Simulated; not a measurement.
System: L1₀ (CuAu-type) FePd. Method: PBEsol (PAW).

Settings: plane-wave cutoff 520 eV, 20×20×16 k mesh (along the axes of the cell as run), Fermi–Dirac smearing 0.05 eV, spin-polarised with parallel moments, scalar-relativistic PAW data made under PBE.

The volume scan:

```csv
V (Å³/atom),E − E_lowest (meV/atom),P (GPa)
12.665,14.06,8.91
12.929,3.36,4.18
13.192,0.00,-0.01
13.456,3.12,-3.70
13.720,11.95,-6.96
```

Estimate the bulk modulus from the pressures at 12.929 and 13.456 Å³/atom, and compare it with a fit to all energies.

B = −V dP/dV. Between V = 12.929 and 13.456 Å³/atom, dP/dV = (-3.70 − (4.18))/(13.456 − 12.929) = -15.0 GPa per Å³/atom; at the midpoint 13.192 Å³/atom this gives B ≈ 197 GPa. The third-order Birch–Murnaghan fit gives V0 = 13.192 Å³/atom, B0 = 196 GPa, B′ = 5.2, which lies within 1 % of that estimate.

Shape and atoms are relaxed at each volume.

The computed numbers hold no vibrational or temperature effects.

The result took about 16 core-minutes (a rough figure).
